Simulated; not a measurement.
S on the 1x1 (100) surface of rock-salt TiN (cut with top plane N + Ti), one in a 2x1 cell, energies for each (18.0 Å²). Energies are against ⅛ S8(g), without zero-point or thermal terms; each row is named by its start.

Host crystal: rock-salt TiN, a metal or without a clear band gap (PBE).

Calculation: PBE (plane waves to 420 eV, PAW).

Model: 17-atom slab, 6.5 Å thick at the start under the adsorbate (thin: gaps and levels are the slab's own), 5x10x1 mesh, Fermi-Dirac 0.1 eV, dipole correction, 8 atoms held, the rest relaxed; each run with such symmetry as its start has; spin where the adsorbate may keep a moment, no spin-orbit, no U, no dispersion correction.

A negative adsorption energy means that the adsorbate is more stable on the surface than in its reference. Starts that drift may end in the same place. Heights count from the host atoms within 0.3 Å of the top one.

```csv
starting site,E_ads (eV),height (Å),nearest host atom (Å),bonded to,Δ work function (eV),lateral drift (Å),moment (μB)
top N (the adsorbate paired with a surface N atom),0.63,1.70,N 1.74,N + 4 Ti,0.81,0.0,0.0
top Ti,-0.36,2.22,Ti 2.22,Ti,3.18,0.0,0.0
hollow N-N-Ti-Ti,-0.24,1.81,Ti 2.35,2 Ti,3.23,0.0,–
bridge N-Ti (span 2.1 Å),-0.36,2.21,Ti 2.22,Ti,3.17,1.0,–
```
